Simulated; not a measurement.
Structure of liquid or glassy (it is in mid-quench) Si16Al8O44 (periodic cell): The frame is taken from the quench, at a set temperature of 2175 K (mean kinetic temperature of the ramp that ends there 2329 K), run with the CHGNet potential and a short-range wall. O atoms were pushed apart under 1.9 Å during the dynamics, to hinder bonds among them. The volume is set by the preparation, not predicted. It is a model cell: composition and starting density were chosen by hand, and all elements were melted together. The stretch lasted under a few ps.

```
Al2O11Si4
1.0
    9.30940     0.00000     0.00000
    0.00000     9.30940     0.00000
    0.00000     0.00000     9.30940
Si Al O
16 8 44
Direct
  0.37458   0.53792   0.34473
  0.52671   0.95518   0.84058
  0.45644   0.00977   0.52040
  0.49401   0.37140   0.14832
  0.60022   0.80758   0.09160
  0.41364   0.31882   0.55135
  0.82841   0.57744   0.09359
  0.51008   0.62623   0.62485
  0.17473   0.36465   0.76470
  0.89409   0.31929   0.19568
  0.31869   0.84894   0.03762
  0.62287   0.11141   0.24898
  0.14592   0.89695   0.52709
  0.96741   0.06914   0.93652
  0.01444   0.84402   0.17882
  0.78186   0.55338   0.76960
  0.86249   0.36492   0.55839
  0.16342   0.55651   0.08523
  0.99385   0.11482   0.68045
  0.68502   0.25492   0.91039
  0.16679   0.25384   0.07979
  0.91287   0.06298   0.38147
  0.07514   0.56513   0.51804
  0.23158   0.70935   0.78975
  0.99601   0.67465   0.12913
  0.19687   0.85920   0.16388
  0.74070   0.36780   0.76667
  0.30858   0.92142   0.45001
  0.12336   0.13843   0.92512
  0.51170   0.44367   0.60408
  0.52550   0.48430   0.28239
  0.37027   0.96330   0.93731
  0.85358   0.15722   0.55581
  0.71158   0.69475   0.14027
  0.46460   0.16384   0.58777
  0.41697   0.65502   0.47498
  0.21840   0.71784   0.96249
  0.17602   0.86873   0.69970
  0.30702   0.34851   0.42277
  0.97309   0.95203   0.04360
  0.58573   0.38288   0.01179
  0.86782   0.01416   0.79680
  0.12334   0.44218   0.91270
  0.51556   0.89554   0.67843
  0.66395   0.66604   0.69384
  0.03611   0.41900   0.14414
  0.94580   0.45506   0.43545
  0.65868   0.97957   0.12404
  0.59641   0.09655   0.86490
  0.84293   0.19471   0.02803
  0.45503   0.18037   0.21351
  0.18095   0.53448   0.67050
  0.29884   0.37157   0.08400
  0.44387   0.76654   0.14199
  0.57228   0.79399   0.91780
  0.02128   0.20667   0.28117
  0.83106   0.57301   0.93323
  0.77891   0.19578   0.27323
  0.56957   0.02156   0.40406
  0.31095   0.30128   0.71294
  0.91170   0.54159   0.67319
  0.08432   0.76185   0.44839
  0.90720   0.91114   0.28151
  0.76903   0.43433   0.17066
  0.02480   0.29169   0.70995
  0.24629   0.58465   0.24476
  0.08420   0.05800   0.51494
  0.39556   0.68679   0.73367
```

The numbers are results of PBE, scalar-relativistic without spin-orbit coupling (plane waves to 420 eV, PAW), not measurements. Sampling: the zone centre alone; Fermi-Dirac width 0.1 eV; no spin polarisation.

Problem. What static pressure (without the ions' kinetic part) does the frame have on this sampling and cutoff?

Solution. 80.6 kbar

Problem. Give the forces on the atoms.

Solution. 
```csv
atom,Fx,Fy,Fz
Si1,-1.54,0.56,2.94
Si2,-1.73,-5.50,-0.50
Si3,-3.24,-5.37,3.24
Si4,-5.29,-3.23,0.51
Si5,0.86,3.15,-1.66
Si6,-3.33,0.02,4.21
Si7,1.51,2.39,4.18
Si8,-2.39,-0.83,0.56
Si9,-5.37,5.84,1.58
Si10,3.85,-3.61,0.02
Si11,-2.69,-4.94,5.85
Si12,-2.41,-3.98,-0.01
Si13,4.89,-0.43,1.46
Si14,-5.27,2.31,-0.54
Si15,4.15,0.08,-3.92
Si16,-3.15,-1.83,0.93
Al17,-0.29,-3.27,5.35
Al18,-1.23,-1.54,-2.35
Al19,-1.86,-1.47,-2.34
Al20,0.89,-0.44,-0.55
Al21,-3.37,0.33,0.34
Al22,1.51,4.14,1.23
Al23,-1.91,2.12,0.31
Al24,-1.49,-1.04,-5.78
O25,-2.07,-0.94,0.24
O26,-1.80,2.05,1.50
O27,-0.06,1.42,-0.92
O28,2.04,2.09,1.59
O29,1.42,1.44,0.82
O30,2.44,1.86,0.06
O31,0.26,-1.35,-1.87
O32,0.84,3.58,-2.95
O33,-1.46,1.63,-2.51
O34,1.43,-0.83,1.72
O35,1.06,-0.49,-0.12
O36,0.42,-0.79,-2.22
O37,0.50,-1.12,2.69
O38,-1.37,-0.12,0.07
O39,0.41,3.21,-1.81
O40,0.44,-5.20,3.08
O41,0.22,-0.74,-2.05
O42,3.78,1.90,0.44
O43,1.26,-0.01,0.00
O44,-0.74,3.74,-3.94
O45,1.62,-1.58,-0.09
O46,-1.32,-1.58,-0.16
O47,1.50,0.91,-3.51
O48,-1.25,-0.14,1.85
O49,2.13,4.94,0.74
O50,1.21,1.37,-1.83
O51,4.11,3.10,-0.80
O52,-0.18,0.31,-0.50
O53,5.73,1.48,1.63
O54,-1.92,0.61,0.62
O55,1.66,2.22,0.20
O56,0.17,-0.54,-1.90
O57,-0.06,0.39,-4.37
O58,-3.67,-1.34,2.07
O59,4.89,0.22,-5.21
O60,4.01,-1.96,-1.58
O61,2.79,0.60,-3.38
O62,-1.45,-3.55,-0.07
O63,-2.16,0.43,3.88
O64,0.75,1.21,1.24
O65,0.29,0.36,-0.85
O66,0.91,0.35,2.21
O67,-1.43,-0.82,0.04
O68,1.54,-1.78,0.88
```
(forces in eV/Å)
